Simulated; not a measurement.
Antifluorite Li₂Se was calculated with dielectric-dependent PBE hybrid (plane waves, PAW).

Settings: plane-wave cutoff 460 eV, 8×8×8 k mesh, Fermi–Dirac smearing 0.01 eV, scalar-relativistic PAW data made under PBE.

The cell has the measured lattice: a = b = c = 6.0019 Å, α = β = γ = 90.00°.

Question: Give the computed band gap and smallest direct gap on the k points sampled.

Answer: 
- band gap: 4.37 eV (on the SCF k mesh) (indirect)
- smallest direct gap on the k points sampled: 4.87 eV

Note: cell and atoms aren't relaxed at this level (pressure -0.5 GPa).

Spin–orbit coupling is not included.
